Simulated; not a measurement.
```xyz
96
Lattice="6.2604 0.0000 0.0000 -3.1302 5.4217 0.0000 0.0000 0.0000 29.6032" Properties=species:S:1:pos:R:3 pbc="T T T"
Al     0.0141     1.7991    -0.0280
Al    -1.5651     4.5343    -0.0280
Al     3.1161     1.7991    -0.0280
Al     1.5651     4.5181     0.0266
N      0.0136     1.7994     1.8952
N     -1.5651     4.5338     1.8952
N      3.1166     1.7994     1.8952
N      1.5651     4.5181     1.9287
Al     1.5651     0.9036     2.5166
Al    -0.0028     3.6128     2.4858
Al     4.6953     0.9069     2.4858
Al     3.1330     3.6128     2.4858
N      1.5651     0.9036     4.4241
N     -0.0036     3.6124     4.4065
N      4.6953     0.9078     4.4065
N      3.1338     3.6124     4.4065
Al    -0.0024     1.8086     5.0046
Al    -1.5651     4.5153     5.0046
Al     3.1326     1.8086     5.0046
Al     1.5651     4.5181     4.9901
N     -0.0007     1.8076     6.9210
N     -1.5651     4.5173     6.9210
N      3.1309     1.8076     6.9210
N      1.5651     4.5181     6.9105
Al     1.5651     0.9036     7.5093
Al     0.0021     3.6156     7.5082
Al     4.6953     0.9012     7.5082
Al     3.1281     3.6156     7.5082
N      1.5651     0.9036     9.4279
N      0.0027     3.6160     9.4252
N      4.6953     0.9005     9.4252
N      3.1275     3.6160     9.4252
Al    -0.0025     1.8086    10.0128
Al    -1.5651     4.5152    10.0128
Al     3.1327     1.8086    10.0128
Al     1.5651     4.5181    10.0255
N     -0.0046     1.8099    11.9273
N     -1.5651     4.5128    11.9273
N      3.1348     1.8099    11.9273
N      1.5651     4.5181    11.9518
Al     1.5651     0.9036    12.4958
Al    -0.0063     3.6108    12.5329
Al     4.6953     0.9109    12.5329
Al     3.1365     3.6108    12.5329
N      1.5651     0.9036    14.3863
N     -0.0104     3.6084    14.4600
N      4.6953     0.9156    14.4600
N      3.1406     3.6084    14.4600
Al     0.0340     1.7876    15.0391
Al    -1.5651     4.5573    15.0391
Al     3.0962     1.7876    15.0391
Al     1.5651     4.5181    15.0110
N      0.1446     1.7238    16.9640
N     -1.5651     4.6850    16.9640
N      2.9856     1.7238    16.9640
N      1.5651     4.5181    16.9093
B      1.5651     0.9036    17.5266
Al     0.0130     3.6220    17.4779
Al     4.6953     0.8886    17.4779
Al     3.1172     3.6220    17.4779
N      1.5651     0.9036    19.1096
N     -0.0063     3.6108    19.3778
N      4.6953     0.9109    19.3778
N      3.1365     3.6108    19.3778
Al     0.0458     1.7808    19.8804
Al    -1.5651     4.5710    19.8804
Al     3.0844     1.7808    19.8804
Al     1.5651     4.5181    19.9168
N      0.1596     1.7151    21.8045
N     -1.5651     4.7024    21.8045
N      2.9706     1.7151    21.8045
N      1.5651     4.5181    21.7978
B      1.5651     0.9036    22.3806
Al     0.0078     3.6189    22.3246
Al     4.6953     0.8947    22.3246
Al     3.1224     3.6189    22.3246
N      1.5651     0.9036    23.9659
N     -0.0132     3.6068    24.2248
N      4.6953     0.9189    24.2248
N      3.1434     3.6068    24.2248
Al     0.0470     1.7801    24.7374
Al    -1.5651     4.5724    24.7374
Al     3.0832     1.7801    24.7374
Al     1.5651     4.5181    24.7444
N      0.1629     1.7132    26.6631
N     -1.5651     4.7061    26.6631
N      2.9673     1.7132    26.6631
N      1.5651     4.5181    26.6191
B      1.5651     0.9036    27.2449
Al     0.0172     3.6244    27.1667
Al     4.6953     0.8837    27.1667
Al     3.1130     3.6244    27.1667
N      1.5651     0.9036    28.8560
N      0.0014     3.6152    29.0577
N      4.6953     0.9020    29.0577
N      3.1288     3.6152    29.0577
```

Methods: PBE (plane waves to 420 eV, PAW); HSE06 (plane waves to 420 eV, PAW). Geometries and values that name no level are of the first. Spin–orbit coupling is left out; PBE gaps are too small against experiment. Its k-point mesh 5×5×1, Fermi–Dirac width 0.01 eV. HSE06 ran on meshes of its own (9×9×4, 3×3×4); its edges and gaps are taken over the mesh and over extra points off it, mostly where PBE has its edges.

### Question
This cell holds two materials in layers. Name them, and give its gap and band alignment.

### Answer
A (0001) superlattice of 6 layers of AlN and 6 of B0.125Al0.875N (both in the wurtzite type), in-plane lattice that of AlN; the cell holds Al45N48B3 (the alloy is one fixed pattern in a 16-atom cell, repeated, and so ordered). Offsets are the edge of B0.125Al0.875N less that of AlN.
The PBE gap of the superlattice over the mesh and listed points off it is 3.59 eV and the slope of the mean potential energy in AlN comes out as -1.2 MV/cm × e. The slope of the mean potential energy in B0.125Al0.875N is +1.5 MV/cm × e, the valence offset, B0.125Al0.875N less AlN (PBE) is +0.22 eV and the conduction offset, B0.125Al0.875N less AlN (PBE) comes out as -0.35 eV. The alignment (PBE) is type I (straddling) and the valence offset, B0.125Al0.875N less AlN (HSE06 edges on the PBE line-up) is +0.23 eV. The conduction offset, B0.125Al0.875N less AlN (HSE06 edges on the PBE line-up) comes out as -0.39 eV and the alignment (HSE06 edges on the PBE line-up) is type I (straddling).
